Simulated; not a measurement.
**Response to strain in MoTe2**

Consider MoTe₂ in the 2H-MoS2 type structure (space group P6_3/mmc, No. 194; a = 3.497 Å, c = 13.696 Å; layered, stacked along the Cartesian z axis). Axes: x lies along a and z along c of the hexagonal cell.

Strains are applied to the cell and any free atomic positions relax.

Computed with PBE-D3(BJ), without spin-orbit coupling.

Candidates:
(a) isotropic strain −2.54 %
(b) strain tensor (xx, yy, zz, yz, xz, xy) = (+0.70, −1.58, +0.75, −2.79, −0.73, +1.43) %
(c) isotropic strain −0.62 %

For the base:

- Band gap = 0.60 eV

Question: Order them by band gap, lowest first.

Answer: (a) isotropic strain −2.54 % (0.33 eV), (c) isotropic strain −0.62 % (0.55 eV), (b) strain tensor (xx, yy, zz, yz, xz, xy) = (+0.70, −1.58, +0.75, −2.79, −0.73, +1.43) % (0.58 eV)

With Te present, leaving out spin-orbit coupling can change the band edges. Stability against distortions was not tested. The program warned that a D3 coordination switch lies within reach, so dispersion energies are less smooth here.
